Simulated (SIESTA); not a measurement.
# Parameter sweep on MoW₃Se₆S₂ (P3m1, 12 atoms in the cell)

```
MoW3(Se3S)2
1.0
    3.33223     0.00000     0.00000
   -1.66612     2.88580     0.00000
    0.00000     0.00000    37.92312
Mo W Se S
1 3 6 2
Direct
  0.00000   0.00000   0.28179
  0.66667   0.33333   0.09392
  0.66667   0.33333   0.46966
  0.00000   0.00000   0.65755
  0.66667   0.33333   0.32686
  0.66667   0.33333   0.70290
  0.00000   0.00000   0.42431
  0.00000   0.00000   0.51500
  0.66667   0.33333   0.23672
  0.66667   0.33333   0.61218
  0.00000   0.00000   0.05273
  0.00000   0.00000   0.13512
```

Base run A: LDA PW92, numerical atomic orbitals DZP, PseudoDojo LDA standard norm-conserving potentials (rewritten from UPF to PSML) (SIESTA 5.4.2), self-consistent single point.

Its settings: XC.functional = LDA; XC.authors = PW92; potentials = PseudoDojo LDA standard; PAO.BasisSize = DZP; PAO.EnergyShift = 0.01 Ry; MeshCutoff = 300 Ry; kgrid.MonkhorstPack = 4 4 1; OccupationFunction = MP; OccupationMPOrder = 0; ElectronicTemperature = 20 meV; MaxSCFIterations = 150; SCF.Mixer.Method = Pulay; SCF.Mixer.Weight = 0.1; SCF.Mixer.History = 8; SCF.DM.Tolerance = 1.0E-05.

The starting cell comes from a database of computed structures (which also holds hypothetical and non-ambient phases and stackings), without a prior relaxation at this level. Its lattice was rescaled by a random factor within 2.5 % of one. Spin-orbit coupling is off. Values carry the incompleteness of an atom-centred basis. The cell holds a slab of four layers (one of WS₂, three of selenides) and a vacuum gap along c, so the pressure is averaged over the vacuum too and doesn't tell of an equilibrium volume. In the base run, forces exceed 1 eV/Å. The 4 × 4 mesh misses the K point, where band edges of such layers commonly lie, so the true gap can be well below the one on the mesh.

ΔF is the free energy per atom less that of run A. 

| run | MaxSCFIterations, SCF.Mixer.History | ΔF (meV/atom) | pressure (GPa) | largest force (eV/Å) | gap on the mesh (eV) | iterations |
|---|---|---|---|---|---|---|
| A | 150, 8 | 0.00 | -6.98 | 1.117 | 1.488 | 20 |
| B | 300, 1 | 0.00 | -6.98 | 1.117 | 1.488 | 34 |
| C | 300, 2 | 0.00 | -6.98 | 1.117 | 1.488 | 34 |
| D | 300, 3 | 0.00 | -6.98 | 1.117 | 1.488 | 23 |
| E | 300, 5 | 0.00 | -6.98 | 1.117 | 1.488 | 19 |
| F | 300, 10 | 0.00 | -6.98 | 1.117 | 1.488 | 19 |
| G | 300, 15 | 0.00 | -6.98 | 1.117 | 1.488 | 20 |

Runs B, C, D, E, F, G ended on the same solution as A (within 1 meV/atom). The fewest iterations to that state were 19 (E, F); the most were 34.
